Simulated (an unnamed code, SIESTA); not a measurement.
A SIESTA input for a self-consistent single point of BaN2 (C2/c, 6 atoms in the cell) (DFT, GGA PBEsol with spin-orbit coupling, numerical atomic orbitals DZP, PseudoDojo PBEsol fully relativistic norm-conserving potentials (rewritten from UPF to PSML)):

```
# files in the folder: Ba.psml N.psml (PseudoDojo PBEsol fully relativistic)
SystemName  BaN2
SystemLabel ban2

NumberOfAtoms                6
NumberOfSpecies              2
%block ChemicalSpeciesLabel
  1 56 Ba
  2 7 N
%endblock ChemicalSpeciesLabel
LatticeConstant              1.0 Ang
%block LatticeVectors
     3.586655000   -2.226485000    0.000000000
     3.586655000    2.226485000    0.000000000
    -1.906328000    0.000000000    7.060265000
%endblock LatticeVectors
AtomicCoordinatesFormat      Fractional
%block AtomicCoordinatesAndAtomicSpecies
     0.204070000    0.795930000    0.750000000  1
     0.795930000    0.204070000    0.250000000  1
     0.443930000    0.150010000    0.545200000  2
     0.556070000    0.849990000    0.454800000  2
     0.849990000    0.556070000    0.954800000  2
     0.150010000    0.443930000    0.045200000  2
%endblock AtomicCoordinatesAndAtomicSpecies

XC.functional                GGA
XC.authors                   PBEsol
PAO.BasisSize                DZP
PAO.EnergyShift              0.01 Ry
MeshCutoff                   300 Ry
%block kgrid.MonkhorstPack
    6   0   0  0.0
    0   6   0  0.0
    0   0   3  0.0
%endblock kgrid.MonkhorstPack
OccupationFunction           FD
ElectronicTemperature        0.1 eV
Spin                         spin-orbit
%block DM.InitSpin
  1 0.00 0.00 0.00
  2 0.00 0.00 0.00
  3 0.00 0.00 0.00
  4 0.00 0.00 0.00
  5 0.00 0.00 0.00
  6 0.00 0.00 0.00
%endblock DM.InitSpin

MaxSCFIterations             150
SCF.Mixer.Method             Broyden
SCF.Mixer.Weight             0.1
SCF.Mixer.History            8
SCF.DM.Tolerance             1.0E-04
Diag.ParallelOverK           true
WriteForces                  true
```

Problem. Give the unnamed-code input for the same structure, mesh, smearing and functional.

Solution. One input that does it (others would too):

Unnamed-code input:
```yaml
crystal:
  lattice:
    - [3.58665500, -2.22648500, 0.00000000]
    - [3.58665500, 2.22648500, 0.00000000]
    - [-1.90632800, 0.00000000, 7.06026500]
  atoms:
    - { symbol: Ba, position_ang: [2.15690900, 1.31776741, 5.29519875] }
    - { symbol: Ba, position_ang: [3.11007300, -1.31776741, 1.76506625] }
    - { symbol: N, position_ang: [1.09092785, -0.65440847, 3.84925648] }
    - { symbol: N, position_ang: [4.17605415, 0.65440847, 3.21100852] }
    - { symbol: N, position_ang: [3.22289015, -0.65440847, 6.74114102] }
    - { symbol: N, position_ang: [2.04409185, 0.65440847, 0.31912398] }
kpoints:
  mp_grid: { grid: [6, 6, 3] }
hamiltonian:
  xc: pbesol
  pseudopotentials: { paw: { folder: ./paw }, kind: paw_fr }
magnetization:
  noncollinear: true
  spin_orbit: true
scf:
  occupations: { method: fermi_dirac, width: 0.1 }
output:
  forces: true
  eigenvalues: true
  stress: true
```

Basis settings and potentials, where a program has them, do not carry over. This input uses DFT, PBEsol with spin-orbit coupling, plane waves, PAW files made with PBE.

The starting cell comes from a database of computed structures (which also holds hypothetical and non-ambient phases and stackings), without a prior relaxation at this level.
